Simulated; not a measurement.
Here is the system:

```xyz
4
Lattice="4.6216 0.0055 0.0109 -2.3060 4.0513 -0.0182 0.0179 -0.0244 7.4823" Properties=species:S:1:pos:R:3 pbc="T T T"
In     0.0201     2.6781     7.3697
In     2.3187     1.3470     3.6384
Sb     0.0081     2.7066     2.7143
Sb     2.3325     1.3161     6.4650
```

No spin polarisation.

Method: r2SCAN (plane waves to 500 eV, PAW, without spin-orbit coupling), earlier PAW set. k-mesh 12×12×6 (Γ-centred); smearing 0.05 eV (Fermi–Dirac).

Predict the stress (xx, yy, zz, yz, xz, xy; compression positive).

(0.04, -0.53, 1.30, 0.12, -0.08, -0.05) GPa.

Estimate the space group.

P1 (No. 1).

The cells carry an imposed strain or load. Whether these cells are dynamically stable was not tested. The cell was made from InSb in the wurtzite structure (space group P6_3mc, No. 186; a cell from a computed database, its experimental status unchecked) by this change: strain tensor (xx, yy, zz, yz, xz, xy) = (−0.05, +1.24, −1.73, −0.32, +0.24, +0.12) %. This is not the structure that InSb has at room temperature and ambient pressure.

The program is a first-principles code.
